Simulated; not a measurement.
Input and output of a self-consistent single point for GaN in the rocksalt structure, a high-pressure phase (Fm-3m, 2 atoms in the cell) (unnamed code).

Level of theory: PBEsol, default PAW files made with PBE (plane waves; the unnamed code).

The change in words: lattice scaled by 0.98; basis.ecutwfc: 30.9 Ry → 27.9 Ry. Reference geometry:
```xyz
2
Lattice="0.0000 2.1416 2.1416 2.1416 0.0000 2.1416 2.1416 2.1416 0.0000" Properties=species:S:1:pos:R:3 pbc="T T T"
Ga     0.0000     0.0000     0.0000
N      2.1416     2.1416     2.1416
```

Reference input (self-consistent single point, DFT, PBEsol, plane waves, default PAW files made with PBE): basis.ecutwfc = 30.9 Ry; kpoints.mp_grid.grid = 10 10 10; hamiltonian.xc = pbesol; hamiltonian.pseudopotentials = {kind: paw} (the program's default PAW files); scf.occupations.method = fermi_dirac; scf.occupations.width = 0.0007 Ry. This run's input differs from it in these lines:

Unnamed-code input:
```diff
@@ -2,5 +2,5 @@
   lattice:
-    - [0.00000000, 2.14164100, 2.14164100]
-    - [2.14164100, 0.00000000, 2.14164100]
-    - [2.14164100, 2.14164100, 0.00000000]
+    - [0.00000000, 2.09880800, 2.09880800]
+    - [2.09880800, 0.00000000, 2.09880800]
+    - [2.09880800, 2.09880800, 0.00000000]
   atoms:
@@ -9,3 +9,3 @@
 basis:
-  ecutwfc: 30.9 Ry
+  ecutwfc: 27.9 Ry
 kpoints:
```

Output (repeated stretches shortened):

```
SCF iter   1: F=—  HF=-4121.974794 eV  |F-HF|=—  |Δ(HF+E_count)|=         —  Δρ=1.43e-2  dr2=3.47e-2  ethr=1.77e-3  ⟨swp⟩=4.7  Hψ=3043  notcnv=0
all-band conjugate gradients solve this SCF's bands
preconditioner: auto → none
SCF iter   2: F=—  HF=-4121.965761 eV  |F-HF|=—  |Δ(HF+E_count)|=   9.03e-3  Δρ=5.17e-3  dr2=5.21e-3  ethr=1.93e-4  ⟨swp⟩=2.0  Hψ=1171  notcnv=0
SCF iter   3: F=—  HF=-4121.964422 eV  |F-HF|=—  |Δ(HF+E_count)|=   1.34e-3  Δρ=1.17e-3  dr2=1.01e-4  ethr=2.90e-5  ⟨swp⟩=2.2  Hψ=985  notcnv=0
SCF iter   4: F=—  HF=-4121.964335 eV  |F-HF|=—  |Δ(HF+E_count)|=   8.74e-5  Δρ=3.73e-4  dr2=9.49e-6  ethr=5.62e-7  ⟨swp⟩=2.0  Hψ=1150  notcnv=0
SCF iter   5: F=—  HF=-4121.964336 eV  |F-HF|=—  |Δ(HF+E_count)|=   1.02e-6  Δρ=2.41e-5  dr2=5.12e-8  ethr=5.27e-8  ⟨swp⟩=2.0  Hψ=975  notcnv=0
SCF iter   6: F=-4121.964336 eV  HF=-4121.964336 eV  |F-HF|=1.75e-10  |Δ(HF+E_count)|=   1.92e-8  Δρ=2.82e-6  dr2=7.68e-10  ethr=2.85e-10  ⟨swp⟩=2.0  Hψ=2072  notcnv=0
SCF 1 converged in 6 iterations: F = -4121.964336 eV  dr2 = 7.68e-10
Free energy (F): -4121.964336 eV
Internal energy: -4121.964336 eV  (E = F + TS)
E sigma→0 (E₀):  -4121.964336 eV
Fermi energy:    13.742503 eV
--- Forces (eV/Å), atoms counted from 1 ---
  atom   1  Ga    -0.00000000     0.00000000     0.00000000
  atom   2  N      0.00000000    -0.00000000    -0.00000000
--- Stress (GPa, compression-positive) ---
        3.833653       0.000000      -0.000000
        0.000000       3.833653       0.000000
        0.000000       0.000000       3.833653
  P = ⅓ Tr σ = 3.8337 GPa (38.337 kbar)
  The stress holds the Pulay correction. Without it, at fixed plane waves, as pw.x and ABINIT print it: P = 1.5470 GPa
```

The run converged in 6 iterations. Against the reference run the free energy agrees within 1 meV/atom, but the two cutoffs differ, so this mixes compression with basis-set error and doesn't show that compression costs no energy. The pressure goes from -9.43 to 3.83 GPa and the gap on the mesh goes from 0.304 to 0.672 eV.

The starting cell comes from a database of computed structures (which also holds hypothetical and non-ambient phases and stackings), without a prior relaxation at this level. Its lattice was rescaled by up to half a per cent. For this run, on top of that: lattice scaled by 0.98. The unnamed code's pressure includes its estimate of the finite-basis (Pulay) stress. Without the estimate this run gives 1.55 GPa. The cutoff lies below the one recommended for these files.
